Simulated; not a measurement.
Abridged output:

```
Relaxation: its limit of steps is 50 (relax.max_steps)
Pseudopotential: Ti, paw, valence charge 12
Pseudopotential: O, paw, valence charge 6
Crystal: 6 atoms, lattice volume = 61.942 Å³
Basis set: ecut = 420 eV, 1201 PW (Γ), exchange–correlation on 64×64×40 points (8 copies of the dense FFT grid, shifted against one another)
Bands: 30, of which v1, the nominal top of the filled ones, is band 24 counted from 1 (23 counted from 0)
Symmetry: 4 space group operations
k-points: 156 of 539
Functional: x = pbesol(κ = 0.804, μ = 0.12345679012345678), c = pbesol(β = 0.046)
SCF iter   1: F=—  HF=-7199.630104 eV  |F-HF|=—  |Δ(HF+E_count)|=         —  Δρ=1.95e-2  dr2=1.99e-1  ethr=1.77e-3  ⟨swp⟩=5.1  Hψ=18742  notcnv=0
SCF iter   2: F=—  HF=-7199.596078 eV  |F-HF|=—  |Δ(HF+E_count)|=   3.40e-2  Δρ=9.00e-3  dr2=4.53e-2  ethr=4.15e-4  ⟨swp⟩=2.0  Hψ=8431  notcnv=0  defer=163
SCF 1 converged in 9 iterations: F = -7199.587371 eV  dr2 = 1.20e-10
relax step   1: F+E_penalty+E_count = -7199.58737085 eV  Δ(F+E_penalty+E_count) = +0.000e0 eV  max|allowed force component| = 1.450e-1 eV/Å  Δτ_max = 0.0000 Å  (9 SCF iters, accepted)
Crystal: 6 atoms, lattice volume = 61.942 Å³
SCF iter   1: F=—  HF=-7199.589577 eV  |F-HF|=—  |Δ(HF+E_count)|=         —  Δρ=5.38e-4  dr2=1.53e-4  ethr=3.04e-7  ⟨swp⟩=2.1  Hψ=13817  notcnv=0  defer=169
SCF iter   2: F=—  HF=-7199.589544 eV  |F-HF|=—  |Δ(HF+E_count)|=   3.21e-5  Δρ=3.17e-4  dr2=5.53e-5  ethr=3.04e-7  ⟨swp⟩=1.0  Hψ=4503  notcnv=0  defer=169
SCF 2 converged in 7 iterations: F = -7199.589382 eV  dr2 = 4.08e-11
relax step   2: F+E_penalty+E_count = -7199.58938198 eV  Δ(F+E_penalty+E_count) = -2.011e-3 eV  max|allowed force component| = 9.559e-2 eV/Å  Δτ_max = 0.0042 Å  (7 SCF iters, accepted)
Crystal: 6 atoms, lattice volume = 61.942 Å³
SCF iter   1: F=—  HF=-7199.591253 eV  |F-HF|=—  |Δ(HF+E_count)|=         —  Δρ=1.04e-3  dr2=5.66e-4  ethr=1.20e-5  ⟨swp⟩=2.0  Hψ=10254  notcnv=0  defer=178
SCF iter   2: F=—  HF=-7199.591130 eV  |F-HF|=—  |Δ(HF+E_count)|=   1.23e-4  Δρ=6.16e-4  dr2=2.10e-4  ethr=1.18e-6  ⟨swp⟩=1.0  Hψ=5928  notcnv=0  defer=178
SCF 3 converged in 7 iterations: F = -7199.590929 eV  dr2 = 4.09e-10
relax step   3: F+E_penalty+E_count = -7199.59092926 eV  Δ(F+E_penalty+E_count) = -1.547e-3 eV  max|allowed force component| = 2.578e-3 eV/Å  Δτ_max = 0.0081 Å  (7 SCF iters, accepted)
SCF converged after 7 iterations
Free energy (F): -7199.590929 eV
Internal energy: -7199.590929 eV  (E = F + TS)
E sigma→0 (E₀):  -7199.590929 eV
Fermi energy:    10.033081 eV
--- Forces (eV/Å), atoms counted from 1 ---
  atom   1  Ti     0.00000000     0.00000000     0.00000000
  atom   2  Ti     0.00000000     0.00000000     0.00000000
  atom   3  O     -0.00257813    -0.00254024     0.00006844
  atom   4  O     -0.00257813     0.00254024     0.00006844
  atom   5  O      0.00257813    -0.00254024    -0.00006844
  atom   6  O      0.00257813     0.00254024    -0.00006844
--- Stress (GPa, compression-positive) ---
        0.062569      -0.000000      -3.192756
       -0.000000       0.080885      -0.000000
       -3.192756      -0.000000      -0.003712
  P = ⅓ Tr σ = 0.0466 GPa (0.466 kbar)
--- Relaxed structure (3 steps of the walk, 3 accepted, 0 SCFs on fresh bases) ---
  atoms:
    - { symbol: Ti, position: [0.0, -5.2435324626337725e-36, 0.0] }
    - { symbol: Ti, position: [0.49999999999999994, 0.5, 0.49999999999999994] }
    - { symbol: O, position: [0.3042406492797245, 0.3046159744867139, 0.004179472683116124] }
    - { symbol: O, position: [0.8042406492797244, 0.19538402551328615, 0.5041794726831161] }
    - { symbol: O, position: [0.19575935072027553, 0.804615974486714, 0.4958205273168838] }
    - { symbol: O, position: [0.6957593507202756, 0.695384025513286, -0.004179472683116126] }
```

Task: What was computed, and what are the main results?

Result: TiO2, 6 atoms in the cell, with PBEsol (PAW, no spin-orbit coupling). The last SCF converged to F = -7199.590929 eV, or -1199.9318 eV per atom, at a pressure of 0.05 GPa. The total energy compares only with runs of the same code, potentials and settings.

The cells carry an imposed strain or load. No phonon test of stability was made. The final runs are not spin-polarised. The cell was made from TiO₂ in the rutile structure (space group P4_2/mnm, No. 136) by this change: tensor shear ε_xz = +1.33 %.

Keys are those of the program.
